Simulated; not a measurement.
Base system: KBr in the rock salt structure (space group Fm-3m, No. 225; a = 6.7055 Å). Axes: x, y, z lie along the cube axes.

All numbers come from plane-wave PAW DFT at the PBE level (unnamed code 420 eV), no SOC.

Modification: uniaxial strain ε_zz = −1.00 %, all other strain components held at zero; the atoms relax in the strained cell.

**Question.** Predict the stress tensor and what it implies for the stiffness.

**Answer.** Stress of the strained cell less that of the base (GPa, compression positive):
```
   0.05    0.00    0.00
   0.00    0.05    0.00
   0.00    0.00    0.33
```

Then −Δσ_ii/ε with ε = -0.0100 gives relaxed-ion elastic constants: C33 ≈ 33 GPa.

Whether these cells are dynamically stable was not tested.
